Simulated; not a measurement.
Band structure of SrTe (P1, 2 atoms in the cell).

```
CELL_PARAMETERS angstrom
      4.08792     0.00000     0.00000
      0.00000     4.08792     0.00000
      0.00000     0.00000     4.08792
ATOMIC_POSITIONS crystal
  Sr 0.01345 0.99705 0.01281
  Te 0.48656 0.50295 0.48719
```

Method: PBEsol, PAW files made with PBE (plane waves).

Settings: kpoints.mp_grid.grid = 6 6 6; hamiltonian.xc = pbesol; hamiltonian.pseudopotentials = {kind: paw} (an earlier, softer set of the program's PAW files); scf.occupations.method = fermi_dirac; scf.occupations.width = 0.0037 Ry; kpoints.band_path.npoints = 8.

The starting cell comes from a database of computed structures (which also holds hypothetical and non-ambient phases and stackings), without a prior relaxation at this level. Its atoms were displaced at random from the sites of space group no. 221. Spin-orbit coupling is off.

Task: Predict the gap along the standard path and the places of the band edges.

Result: The gap along the path is 0.45 eV, direct at M to within 0.01 eV.

Levels in eV from the top of the valence band on the path, bands 10 to 16:
```
point      10     11     12     13    14    15    16
-----  ------  -----  -----  -----  ----  ----  ----
Γ      -11.05  -0.75  -0.71  -0.70  0.93  0.99  1.60
X      -10.37  -4.26  -0.92  -0.90  1.81  4.00  4.67
M      -10.19  -2.95  -2.94   0.00  0.45  2.88  3.11
R       -9.71  -3.23  -3.23  -3.22  3.27  3.28  3.30
```

Keys are those of the program.
